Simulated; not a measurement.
Unnamed-code run on Nb6OsAu (Pm-3, 8 atoms in the cell): self-consistent single point.

Computed with PBEsol, PAW files made with PBE (plane waves; the unnamed code).

```
Nb6OsAu
1.0
    5.17811     0.00000     0.00000
    0.00000     5.17811     0.00000
    0.00000     0.00000     5.17811
Nb Os Au
6 1 1
Direct
  0.00000   0.50000   0.75499
  0.00000   0.50000   0.24501
  0.75499   0.00000   0.50000
  0.24501   0.00000   0.50000
  0.50000   0.75499   0.00000
  0.50000   0.24501   0.00000
  0.00000   0.00000   0.00000
  0.50000   0.50000   0.50000
```

Reference input (self-consistent single point, DFT, LDA (PW92), plane waves, PAW files made with PBE): kpoints.mp_grid.grid = 5 5 5; hamiltonian.xc = lda; hamiltonian.pseudopotentials = {kind: paw} (the program's default PAW files); scf.occupations.method = gaussian; scf.occupations.width = 0.1 eV. This run's input differs from it in these lines:

Unnamed-code input:
```diff
@@ -18,3 +18,3 @@
 hamiltonian:
-  xc: lda
+  xc: pbesol
   pseudopotentials: { paw: { folder: ./paw }, kind: paw }
```

Log, with long lists cut:

```
SCF iter   1: F=—  HF=-51262.944653 eV  |F-HF|=—  |Δ(HF+E_count)|=         —  Δρ=2.97e-1  dr2=2.96e2  ethr=3.10e-3  ⟨swp⟩=4.3  Hψ=2400  notcnv=0
all-band conjugate gradients solve this SCF's bands
preconditioner: auto → Kerker (q_TF=auto, 2.636 Å⁻¹)
SCF iter   2: F=—  HF=-51241.010917 eV  |F-HF|=—  |Δ(HF+E_count)|=    2.19e1  Δρ=1.17e-1  dr2=4.73e1  ethr=3.10e-3  ⟨swp⟩=4.0  Hψ=1823  notcnv=0  defer=52
   [... lines left out ...]
SCF iter   7: F=—  HF=-51235.647742 eV  |F-HF|=—  |Δ(HF+E_count)|=   5.77e-3  Δρ=6.01e-4  dr2=1.68e-3  ethr=2.54e-5  ⟨swp⟩=2.0  Hψ=1019  notcnv=0  defer=44
SCF iter   8: F=—  HF=-51235.647402 eV  |F-HF|=—  |Δ(HF+E_count)|=   3.40e-4  Δρ=1.17e-4  dr2=6.06e-5  ethr=1.49e-6  ⟨swp⟩=2.0  Hψ=968  notcnv=0  defer=44
SCF iter   9: F=—  HF=-51235.647412 eV  |F-HF|=—  |Δ(HF+E_count)|=   9.39e-6  Δρ=1.59e-5  dr2=9.67e-7  ethr=5.36e-8  ⟨swp⟩=2.0  Hψ=978  notcnv=0  defer=44
SCF iter  10: F=-51235.647412 eV  HF=-51235.647412 eV  |F-HF|=1.34e-8  |Δ(HF+E_count)|=   1.52e-7  Δρ=2.15e-6  dr2=1.49e-8  ethr=8.85e-11  ⟨swp⟩=11.1  Hψ=3313  notcnv=0
SCF 1 converged in 10 iterations: F = -51235.647412 eV  dr2 = 1.49e-8
Free energy (F): -51235.647412 eV
Internal energy: -51235.617244 eV  (E = F + TS)
E sigma→0 (E₀):  -51235.632328 eV
Entropy (-TS):   -0.030167 eV (-3.771 meV/atom)
Fermi energy:    19.091613 eV
--- Forces (eV/Å), atoms counted from 1 ---
  atom   1  Nb     0.00000000     0.00000000     0.03376477
  atom   2  Nb     0.00000000     0.00000000    -0.03376477
  atom   3  Nb     0.03376477     0.00000000     0.00000000
  atom   4  Nb    -0.03376477     0.00000000     0.00000000
  atom   5  Nb    -0.00000000     0.03376477     0.00000000
  atom   6  Nb     0.00000000    -0.03376477     0.00000000
  atom   7  Os    -0.00000000     0.00000000     0.00000000
  atom   8  Au     0.00000000     0.00000000     0.00000000
--- Stress (GPa, compression-positive) ---
       -4.418508       0.000000       0.000000
        0.000000      -4.418508       0.000000
        0.000000       0.000000      -4.418508
  P = ⅓ Tr σ = -4.4185 GPa (-44.185 kbar)
  The stress holds the Pulay correction. Without it, at fixed plane waves, as pw.x and ABINIT print it: P = -4.4454 GPa
```

The run converged in 10 iterations. Against the reference run the pressure goes from -8.53 to -4.42 GPa and the largest force goes from 0.062 to 0.034 eV/Å.

The starting cell comes from a database of computed structures (which also holds hypothetical and non-ambient phases and stackings), without a prior relaxation at this level. Its lattice was rescaled by a random factor within 2.5 % of one. Spin polarisation is off. With a pressure of about -4 GPa the cell is away from its equilibrium volume at this level. The unnamed code's pressure includes its estimate of the finite-basis (Pulay) stress.
